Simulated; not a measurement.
Reference: Ir (Fm-3m), PBEsol, DFPT electron-phonon coupling, linearised Boltzmann equation (plane waves, PAW, scalar-relativistic); axes and stresses refer to this cell.

```
CELL_PARAMETERS angstrom
      0.00000     1.91493     1.91493
      1.91493     0.00000     1.91493
      1.91493     1.91493     0.00000
ATOMIC_POSITIONS crystal
  Ir 0.00000 0.00000 0.00000
```

- resistivity at 300 K = 4.4 μΩ·cm
- logarithmic mean phonon energy = 18.4 meV
- mean free path at 300 K = 9.1 nm

Task: Change: spin-orbit coupling switched on. What happens to resistivity at 300 K, logarithmic mean phonon energy, mean free path at 300 K?

Result: resistivity at 300 K goes to 5.1 μΩ·cm, a move of 15 % that is no larger than the two runs' mesh errors together; logarithmic mean phonon energy moves little, to 18.3 meV; mean free path at 300 K falls to 8.3 nm.

Metals; harmonic phonons alone scatter; means over directions. The mean free path is weighted by the current that each state carries. Halving the electron mesh moves these values by up to 9 %; q meshes are mostly untested. Spin-orbit coupling is left out unless a row names it.
